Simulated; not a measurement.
Band offsets of InAs less GaAs at a (110) junction, both in the zinc blende type on the lattice of InP, plain interfaces, from a 7/7 superlattice relaxed at PBE. Every level ran on that geometry; hybrids on coarser meshes.

Methods: PBE (plane waves to 420 eV, PAW); HSE06 (plane waves to 420 eV, PAW); HSE06 with spin-orbit coupling (plane waves to 420 eV, PAW). Geometries and values that name no level are of the first. Values not marked SOC have no spin–orbit coupling; PBE gaps are too small against experiment. Its k-point mesh 7×5×1, Fermi–Dirac width 0.01 eV. HSE06 ran on meshes of its own (5×4×5, 4×3×1, 4×3×4); its edges and gaps are taken over the mesh and over extra points off it, mostly where PBE has its edges.

```
level      valence offset (eV)  conduction offset (eV)  alignment
---------  -------------------  ----------------------  ---------
HSE06                    +0.13                   +0.05          –
HSE06+SOC                +0.16                   +0.07          –
```

### Question
Why is there no PBE row?

### Answer
PBE closes the gap, or all but closes it, in a layer or in the superlattice, so band counts don't tell its edges and its line-up can't be trusted.
